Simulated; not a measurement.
DFT, PBEsol, plane waves, the program's default PAW files: Si2Ni, atoms displaced (from the phase in space group 225, mp-2291), 3 atoms, spin-polarised from a ferromagnetic start (2 μB on Ni), ending non-magnetic. Basis and mesh were picked for this test and aren't claimed converged.

- cell = 3.81, 3.81, 3.81 Å; 60, 60, 60°
- distance to the nearest atom = 2.26 to 2.27 Å
- task = single point
- k mesh = 6×6×6
- hamiltonian.xc = pbesol
- kind of files = paw
- scf.occupations.method = fermi_dirac
- scf.occupations.width = 0.05 eV
- output.forces = true
- magnetization.spin_polarized = true
- binding of workers (--pin) = off
- k-point pools (--kpoint-pools) = 1
- memory maximum (--max-ram) = 8GiB
- accuracy = medium (default)
- basis.precision = auto (default)
- basis.xc_grid = 2 (default)
- scf.eigensolver.kind = auto (default)
- scf.convergence.dr2_threshold = 1e-07 (default)
- scf.lower_state_search = light (default)
- k-points after symmetry (for each spin) = 112
- bands at the start = 18
- electrons = 26
- plane waves at Γ = 749
- cutoff (eV) = 420
- FFT grid = 27×27×27
- symmetry operations = 1

Settings of this run: scf.mixing.algorithm = anderson, scf.mixing.preconditioner = auto, scf.mixing.ndim = 4, scf.algorithm = auto; 4 threads.

```tsv
iteration	dr2 (eV)	Hψ
1	1.85e0	19760
2	1.29e0	8452
3	6.46e-1	6441
4	2.68e-1	7881
5	7.67e-3	7804
6	3.59e-2	8092
7	3.07e-2	5697
8	2.44e-3	8077
9	4.66e-4	7359
10	1.46e-4	5806
11	4.83e-5	6294
12	2.70e-5	6911
13	1.23e-5	4032
14	2.73e-7	6388
15	5.46e-7	5191
16	8.01e-7	5337
17	1.91e-7	7111
18	6.49e-8	5547
19	4.57e-8	4032
20	6.42e-9	13547
21	1.60e-9	11044
22	4.27e-10	11880
23	4.82e-10	10258
24	1.97e-9	10669
```

It converged after 24 SCF iterations (all cycles of the run, searches included).

Problem. Which change of one setting makes this cycle converge in far fewer steps?

Solution. One answer among several that fit: scf.mixing.algorithm = auto (default) (13 SCF iterations (all cycles of the run, searches included)), all else kept. The other changes of this size gave: scf.mixing.ndim = 16 (15); scf.mixing.ndim = not set (18); scf.mixing.ndim = 1 (50). The first change moves the result by: energy under 0.001 meV/atom, forces (largest component) under 0.001 meV/Å, magnetization under 0.001 μB/atom, absolute magnetization under 0.001 μB/atom. Counts are of single runs.

Keys are those of the program.
